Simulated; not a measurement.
Start from MgS in the rock salt structure (space group Fm-3m, No. 225; a = 5.203 Å). Axes: x, y, z lie along the cube axes.

Structures relaxed with r2SCAN (PAW, without spin-orbit coupling).

Base:

Simulated powder pattern, Cu Kα1, λ = 1.54056 Å (kinematic, ideal powder, no thermal factors, no anomalous dispersion; the 14 strongest lines at most, above 2 %, up to 2θ = 90°):

| 2θ (°) | I/Imax (%) | hkl |
|---|---|---|
| 29.71 | 3.7 | (111) |
| 34.45 | 100 | (200) |
| 49.51 | 66 | (220) |
| 61.71 | 22 | (222) |
| 72.62 | 9.8 | (400) |
| 82.91 | 27 | (420) |

Now apply this change: biaxial strain −2.20 %, plane normal [001], relaxed out of plane (Cartesian); in-plane vectors clamped, the third vector and the atoms free.

After the change:

Simulated powder pattern, Cu Kα1, λ = 1.54056 Å (kinematic, ideal powder, no thermal factors, no anomalous dispersion; the 14 strongest lines at most, above 2 %, up to 2θ = 90°):

```json
[
 {"2θ (°)": "30.04", "I/Imax (%)": "5.7", "hkl": "(111)"},
 {"2θ (°)": "33.98", "I/Imax (%)": "56", "hkl": "(002)"},
 {"2θ (°)": "35.24", "I/Imax (%)": "100", "hkl": "(200)"},
 {"2θ (°)": "49.76", "I/Imax (%)": "69", "hkl": "(202)"},
 {"2θ (°)": "50.70", "I/Imax (%)": "33", "hkl": "(220)"},
 {"2θ (°)": "62.44", "I/Imax (%)": "33", "hkl": "(222)"},
 {"2θ (°)": "71.52", "I/Imax (%)": "5.5", "hkl": "(004)"},
 {"2θ (°)": "74.53", "I/Imax (%)": "9.7", "hkl": "(400)"},
 {"2θ (°)": "82.31", "I/Imax (%)": "15", "hkl": "(204)"},
 {"2θ (°)": "84.49", "I/Imax (%)": "14", "hkl": "(402)"},
 {"2θ (°)": "85.21", "I/Imax (%)": "14", "hkl": "(420)"}
]
```

The indices refer to the base's conventional cell; one index is shown for lines that coincide. The space group is now I4/mmm (No. 139).

Whether these cells are dynamically stable was not tested.
